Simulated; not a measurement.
Defect: interstitial Cu in theta Al2O3, charge state +1. Calculation: PBE, PAW (plane waves to 420 eV).

120-site cell at the relaxed PBE lattice, the Γ point alone, smearing 0.01 eV, spin-restricted, no finite-size correction. Static, classical nuclei. The host's phase is taken as given; its stability against other phases was not computed. The charge state is imposed; whether it is stable for some Fermi level was not computed. Sites that were not tried may lie lower.

Barriers: single points on a 2×2×2 k-point mesh shifted by half a step at the bands' geometries.

Relaxed starting cell (atoms counted from 1):

```
CELL_PARAMETERS angstrom
     11.93380     0.00000     0.00000
      0.00000     8.82269     0.00000
     -2.74920     0.00000    11.00407
ATOMIC_POSITIONS crystal
  Al 0.09019 0.00092 0.40133
  Al 0.08808 0.99747 0.89803
  Al 0.09022 0.33382 0.39908
  Al 0.09008 0.32882 0.89766
  Al 0.09070 0.66743 0.39965
  Al 0.06991 0.66075 0.88318
  Al 0.41051 0.17128 0.10314
  Al 0.41035 0.16629 0.60173
  Al 0.41250 0.50262 0.10278
  Al 0.41040 0.49919 0.59948
  Al 0.43067 0.83936 0.11762
  Al 0.40989 0.83268 0.60115
  Al 0.15655 0.16669 0.15858
  Al 0.15834 0.16729 0.65954
  Al 0.15416 0.49381 0.16104
  Al 0.15751 0.49952 0.65766
  Al 0.14999 0.83808 0.16822
  Al 0.15776 0.83288 0.65974
  Al 0.34307 0.00060 0.34313
  Al 0.34641 0.00631 0.83978
  Al 0.34225 0.33283 0.34126
  Al 0.34403 0.33345 0.84222
  Al 0.34282 0.66723 0.34107
  Al 0.35059 0.66204 0.83258
  O  0.15610 0.99666 0.05619
  O  0.16149 0.99998 0.55756
  O  0.15923 0.33193 0.05429
  O  0.16115 0.33321 0.55551
  O  0.13502 0.65945 0.05035
  O  0.16188 0.66701 0.55571
  O  0.33944 0.16690 0.44530
  O  0.34134 0.16820 0.94652
  O  0.33909 0.50014 0.44325
  O  0.34448 0.50347 0.94462
  O  0.33871 0.83310 0.44510
  O  0.36557 0.84064 0.95046
  O  0.17318 0.00001 0.28574
  O  0.17705 0.99650 0.78847
  O  0.17339 0.33345 0.28395
  O  0.17535 0.33335 0.78513
  O  0.17259 0.66906 0.28271
  O  0.17111 0.66546 0.78345
  O  0.32524 0.16677 0.21567
  O  0.32720 0.16666 0.71686
  O  0.32352 0.50361 0.21233
  O  0.32740 0.50011 0.71506
  O  0.32948 0.83465 0.21736
  O  0.32799 0.83106 0.71810
  O  0.50180 0.01125 0.13421
  O  0.49405 0.99917 0.62808
  O  0.49629 0.33627 0.12920
  O  0.49441 0.33289 0.62782
  O  0.50168 0.66498 0.13343
  O  0.49424 0.66607 0.62766
  O  0.00617 0.16722 0.37299
  O  0.00429 0.16383 0.87161
  O  0.00653 0.50094 0.37273
  O  0.99879 0.48885 0.86659
  O  0.00635 0.83405 0.37316
  O  0.99890 0.83513 0.86739
  Al 0.58974 0.16674 0.39698
  Al 0.59357 0.16880 0.89904
  Al 0.59038 0.49989 0.39728
  Al 0.59346 0.49891 0.89925
  Al 0.59186 0.83317 0.39973
  Al 0.59155 0.83532 0.89897
  Al 0.90713 0.00121 0.10156
  Al 0.91021 0.00023 0.60354
  Al 0.90701 0.33133 0.10178
  Al 0.91085 0.33339 0.60383
  Al 0.90902 0.66481 0.10184
  Al 0.90873 0.66695 0.60109
  Al 0.66269 0.00448 0.16067
  Al 0.65718 0.00037 0.65781
  Al 0.65976 0.33479 0.16025
  Al 0.65736 0.33200 0.65679
  Al 0.66280 0.66644 0.16041
  Al 0.65739 0.66567 0.65790
  Al 0.84322 0.16811 0.34403
  Al 0.84082 0.16532 0.84056
  Al 0.84341 0.49974 0.34300
  Al 0.83790 0.49563 0.84014
  Al 0.84320 0.83444 0.34292
  Al 0.83778 0.83367 0.84041
  O  0.66380 0.16947 0.05565
  O  0.65860 0.16601 0.55337
  O  0.66352 0.50061 0.05559
  O  0.65918 0.49946 0.55393
  O  0.65963 0.83551 0.05620
  O  0.66043 0.83283 0.55565
  O  0.84140 0.00066 0.44688
  O  0.83707 0.99950 0.94523
  O  0.84198 0.33411 0.44744
  O  0.83679 0.33064 0.94516
  O  0.84015 0.66729 0.44516
  O  0.84096 0.66460 0.94461
  O  0.67562 0.16874 0.28565
  O  0.67318 0.16662 0.78222
  O  0.67553 0.49984 0.28506
  O  0.67331 0.49881 0.78262
  O  0.67460 0.83465 0.28509
  O  0.67306 0.83267 0.78350
  O  0.82728 0.00131 0.21820
  O  0.82506 0.00027 0.71576
  O  0.82740 0.33349 0.21859
  O  0.82496 0.33138 0.71516
  O  0.82752 0.66744 0.21731
  O  0.82598 0.66547 0.71572
  O  0.99396 0.16616 0.12876
  O  0.99634 0.16651 0.63105
  O  0.99240 0.49677 0.13029
  O  0.99531 0.50112 0.62913
  O  0.99067 0.83430 0.13073
  O  0.99512 0.83296 0.62939
  O  0.50528 0.99900 0.37167
  O  0.50817 0.00337 0.87051
  O  0.50425 0.33362 0.36975
  O  0.50663 0.33398 0.87206
  O  0.50546 0.66716 0.37143
  O  0.50991 0.66582 0.87007
  Cu 0.25031 0.75003 0.00042
```
Cell charge +1.

End state 1 differs by these moves (Å; atoms that move under 0.08 Å are left out):

```json
[
 {"atom": "2", "element": "Al", "Δx": "-0.18", "Δy": "0.08", "Δz": "-0.16"},
 {"atom": "4", "element": "Al", "Δx": "0.00", "Δy": "0.08", "Δz": "0.00"},
 {"atom": "6", "element": "Al", "Δx": "0.18", "Δy": "0.08", "Δz": "0.16"},
 {"atom": "11", "element": "Al", "Δx": "0.00", "Δy": "-0.10", "Δz": "0.00"},
 {"atom": "17", "element": "Al", "Δx": "0.00", "Δy": "-0.08", "Δz": "0.00"},
 {"atom": "20", "element": "Al", "Δx": "0.07", "Δy": "-0.01", "Δz": "-0.08"},
 {"atom": "24", "element": "Al", "Δx": "-0.07", "Δy": "-0.01", "Δz": "0.08"},
 {"atom": "25", "element": "O", "Δx": "-0.24", "Δy": "0.10", "Δz": "-0.06"},
 {"atom": "29", "element": "O", "Δx": "0.24", "Δy": "0.10", "Δz": "0.06"},
 {"atom": "36", "element": "O", "Δx": "0.00", "Δy": "-0.13", "Δz": "0.00"},
 {"atom": "38", "element": "O", "Δx": "-0.06", "Δy": "0.04", "Δz": "-0.06"},
 {"atom": "42", "element": "O", "Δx": "0.06", "Δy": "0.04", "Δz": "0.06"},
 {"atom": "49", "element": "O", "Δx": "0.00", "Δy": "-0.08", "Δz": "-0.01"},
 {"atom": "53", "element": "O", "Δx": "0.00", "Δy": "-0.08", "Δz": "0.01"},
 {"atom": "56", "element": "O", "Δx": "-0.05", "Δy": "0.13", "Δz": "-0.06"},
 {"atom": "58", "element": "O", "Δx": "0.05", "Δy": "0.13", "Δz": "0.06"},
 {"atom": "121", "element": "Cu", "Δx": "0.00", "Δy": "1.47", "Δz": "0.00"}
]
```

**Question.** What forward and backward barriers to end state 1 does PBE, PAW give?

**Answer.** forward 0.11 eV, backward 0.11 eV; at the saddle point atom 121 has neighbours Al at 2.36; O at 1.84, 2 O at 1.98, O at 2.37 Å. The program found a first-order saddle point.
